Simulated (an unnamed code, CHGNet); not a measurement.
**How the lattice parameter c of LaBr3 (P6₃/m, No. 176) moves with the method**

The table holds calculated values only.

```csv
level (code),value (Å)
CHGNet 0.3.0,4.564
LDA (unnamed code),___
PBE (unnamed code),4.501
PBE+SOC (unnamed code),4.501
revPBE (unnamed code),___
PBE-D3(BJ) (unnamed code),4.492
r²SCAN+rVV10 (unnamed code),4.509
HSE06 (unnamed code),4.505
```

Task: What belongs in the gaps?

Result: 
- LDA (unnamed code), value (Å): 4.417
- revPBE (unnamed code), value (Å): 4.435

revPBE: the cell's volume is over a tenth larger than the published one, although c is shorter: the cell grows across c, where revPBE has no dispersion term to hold it together. RPBE is left out of the table, since its cell came apart across c on relaxing (63.5 Å³/atom, against 32.3 under PBE). Cutoffs and k meshes differ between the levels. The unnamed code's density-functional and Hartree–Fock values are scalar-relativistic unless marked +SOC, with PAW data made under PBE.

Machine-learned potentials (CHGNet 0.3.0) are trained on DFT data: a solid inside that data is no test of them.
